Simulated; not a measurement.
## KF, point defects

Base system: a 16-atom supercell of KF in the rock salt structure (space group Fm-3m, No. 225; a = 5.4208 Å) at its relaxed geometry.

One neutral defect a cell, atoms relaxed at fixed cell.

Level of theory: Kohn–Sham DFT with the PBE functional, run with PAW and 420 eV plane waves, scalar-relativistic without spin-orbit coupling, earlier PAW set.

| change | largest displacement of a host atom from its site in the perfect cell | pressure |
|---|---|---|
| perfect supercell | – | 0.0 GPa |
| H interstitial (started 2.12 Å from the nearest host atom) | 0.08 Å | (withheld) |
| Li interstitial (started 1.92 Å from the nearest host atom), symmetric start | 0.45 Å | 3.7 GPa |
| Ca on a K site, symmetric start | 0.40 Å | 1.2 GPa |
| F interstitial (started 2.12 Å from the nearest host atom), symmetric start | 0.37 Å | 2.1 GPa |
| K vacancy | (withheld) | 0.4 GPa |

Q: What belongs in the blanks?

A: 
- H interstitial (started 2.12 Å from the nearest host atom), pressure: 0.8 GPa
- K vacancy, largest displacement of a host atom from its site in the perfect cell: 0.16 Å

Other magnetic orders, which the real material may have, were not ruled out. In so small a cell the defect repeats every few ångströms: this is an ordered compound, not a dilute defect. A case with no gap was solved on a k-mesh chosen for an insulator, which is coarse for it. Defects with a symmetric start kept the site's symmetry and may sit on a saddle; the others started slightly shaken. Starting moments died away, wholly or in part, for Li interstitial (started 1.92 Å from the nearest host atom) and Ca on a K site; another magnetic solution may exist.
